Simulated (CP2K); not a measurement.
**Relaxation of the atoms of Li3Ca (Fm-3m, 4 atoms in the cell) at several settings**

```
Li3Ca
1.0
    5.32716     0.00000     0.00000
    2.66358     4.61346     0.00000
    2.66358     1.53782     4.34961
Li Ca
3 1
Direct
  0.75000   0.75000   0.75000
  0.25000   0.25000   0.25000
  0.00000   0.00000   0.00000
  0.50000   0.50000   0.50000
```

Base: PBEsol, GPW, DZVP-MOLOPT-SR-GTH basis, GTH-PBE potentials (GTH_POTENTIALS) (CP2K 2026.2). Its settings: CUTOFF = 500 Ry; REL_CUTOFF = 60 Ry; SMEAR/METHOD = MARZARI_VANDERBILT; SIGMA = 0.2 eV; KPOINTS/SCHEME = MONKHORST-PACK 7 7 7; XC_FUNCTIONAL = PBE:PBESOL; Li/BASIS_SET = DZVP-MOLOPT-SR-GTH-q3; Li/POTENTIAL = GTH-PBE-q3; Ca/BASIS_SET = DZVP-MOLOPT-SR-GTH-q10; Ca/POTENTIAL = GTH-PBE-q10; METHOD = GPW; EPS_DEFAULT = 1e-11; NGRIDS = 5; SCF_GUESS = ATOMIC; EPS_SCF = 1e-06; MAX_SCF = 100; ADDED_MOS = 4; MIXING/METHOD = BROYDEN_MIXING; MIXING/ALPHA = 0.3; MIXING/NBUFFER = 10. Starting volume 26.72 Å³ per atom.

Each line gives the change from the base single point and the result. MAX_FORCE and RMS_FORCE are in hartree/bohr. CP2K also asks that the last step's displacements fall below their own limits, which were left at their defaults, so a looser force limit alone need not end a relaxation sooner:

- atoms moved at random; EPS_SCF: 1e-06 → 1e-07; EXTRAPOLATION: default → USE_GUESS; MAX_FORCE: default → 9.7e-05; RMS_FORCE: default → 6.5e-05: pressure -0.02 GPa; largest force (vector length) 0.001 eV/Å; relaxation steps 7; free energy against the base single point 0.0 meV/atom.
- atoms moved at random; EPS_SCF: 1e-06 → 1e-07; EXTRAPOLATION: default → USE_GUESS; MAX_FORCE: default → 0.0019; RMS_FORCE: default → 0.0013: pressure -0.02 GPa; largest force (vector length) 0.001 eV/Å; relaxation steps 7; free energy against the base single point 0.0 meV/atom.
- atoms moved at random; EPS_SCF: 1e-06 → 1e-07; EXTRAPOLATION: default → USE_GUESS; MAX_FORCE: default → 0.00058; RMS_FORCE: default → 0.00039: pressure -0.02 GPa; largest force (vector length) 0.001 eV/Å; relaxation steps 7; free energy against the base single point 0.0 meV/atom.

The starting cell comes from a database of computed structures (which also holds hypothetical and non-ambient phases and stackings), without a prior relaxation at this level. Values carry the incompleteness of an atom-centred basis. The potentials were made for another functional than the one used.
